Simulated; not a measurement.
Functionals compared on F on the 1x1 (111) surface of fcc Au (the real clean face reconstructs), one in a 2x2 cell, started at the site 'hollow Au-Au-Au over Au at depth 4.8 Å', in the program (plane waves, PAW). The structure was relaxed with PBE; the other rows are single points on it, each with its references at the same level. Cutoff 420 eV (500 eV for r2SCAN).

Model: 17-atom slab, 7.2 Å thick at the start under the adsorbate (thin: gaps and levels are the slab's own), 6x6x1 mesh, Fermi-Dirac 0.1 eV, dipole correction, 8 atoms held, the rest relaxed; symmetry of the start imposed; no spin, no spin-orbit, no U, no dispersion correction. At the end it is bonded to 3 Au. In PBE it is, or lies within 0.03 eV of, the lowest of the starts that converged. These notes are the PBE run's. Adsorption energies are against ½ F2(g). A negative adsorption energy means that the adsorbate is more stable on the surface than in its reference.

```json
[
 {"functional": "PBE", "adsorption energy (eV)": "-1.65", "work function of the top face (eV)": "6.40", "change of the work function (eV)": "1.28", "rough cost of the single point": "–"},
 {"functional": "RPBE", "adsorption energy (eV)": "-1.47", "work function of the top face (eV)": "6.24", "change of the work function (eV)": "1.29", "rough cost of the single point": "about 2.3 core-minutes (a rough figure)"},
 {"functional": "r2SCAN", "adsorption energy (eV)": "-1.92", "work function of the top face (eV)": "6.51", "change of the work function (eV)": "1.37", "rough cost of the single point": "roughly 5 core-minutes"}
]
```

The program is an electronic-structure code.
